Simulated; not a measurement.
Take ZrO2 (space group P4_2/nmc, No. 137; a = 3.6210 Å, c = 5.2828 Å) as the base. Axes: x, y, z lie along a, b, c of the conventional cell.

Method: PBE, PAW, 420 eV (no spin-orbit coupling).

It is then changed as follows: a pure shear with ε_yz = ε_zy = -0.0391; the atoms relax in the strained cell.

Question: Estimate the effect on the stress and largest internal atomic displacement.

Answer: The stress (xx, yy, zz, yz, xz, xy; compression positive) comes out as (0.46, 3.48, 2.44, 0.60, 0.00, 0.00) GPa; the largest internal atomic displacement comes out as 0.114 Å.

Stability against distortions was not tested. This is not the structure that ZrO2 has at room temperature and ambient pressure.
